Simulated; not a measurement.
Surface energy of the (110) surface of cubic HfO2 (a high-symmetry phase, unstable at 0 K and held by its symmetry) in its 1x1 cell (cut with top plane Hf + 2 O, bottom plane Hf + 2 O), outermost plane spacing 1.80 Å in the ideal cut, worked from total energies, which count from the potentials' own zero.

Calculation: RPBE, at the PBE geometry (plane waves to 420 eV, PAW).

Set-up: 21 atoms, Hf7O14, 10.8 Å thick at the start; mesh 7x5x1; 0.025 eV smearing; dipole correction on; single point; on the structure that PBE left under its start's symmetry; no spin, no spin-orbit, no U.

```
quantity                                                value
--------------------------------------------  ---------------
slab, Hf7O14                                  -118137.6176 eV
bulk cell, HfO2, on the slab's in-plane mesh   -16877.1636 eV
area of one face                                    18.374 Å²
```

Question: What surface energy follows, as the mean over the slab's two faces?

Answer: the slab holds N = 7 bulk cells, so E(slab) − N·E(bulk) = 2.527 eV. Divided by 2A = 36.75 Å² this is 68.8 meV/Å², and with 1 eV/Å² = 16.02 J/m², γ = 1.10 J/m².
